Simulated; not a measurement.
Take GaCuSe$_{2}$ in the chalcopyrite structure (space group I-42d, No. 122; a = 5.672 Å, c = 11.263 Å) as the base.

Computed with plane-wave PAW DFT at the PBE level (unnamed code 420 eV), no spin-orbit coupling.

Before the change:

```
Property  Result
--------  ------
Band gap    0.005 eV
```

Modification: an isotropic linear strain of −3.00 %, atoms relaxed at fixed cell.

### Question
What happens to the hole mass, energy relative to the base and band gap?

### Answer
The hole mass is 0.052 mₑ along c, 0.58 mₑ across (at Γ); the energy goes up by 39 meV/atom; the band gap changes from 0.005 eV to 0.37 eV.

Masses are band curvatures over ±0.01 Å⁻¹ around the edge. Stability against distortions was not tested. The final runs are not spin-polarised. The nearly closed gap of the base is PBE's underestimate: real GaCuSe2 is a semiconductor with a much wider gap.
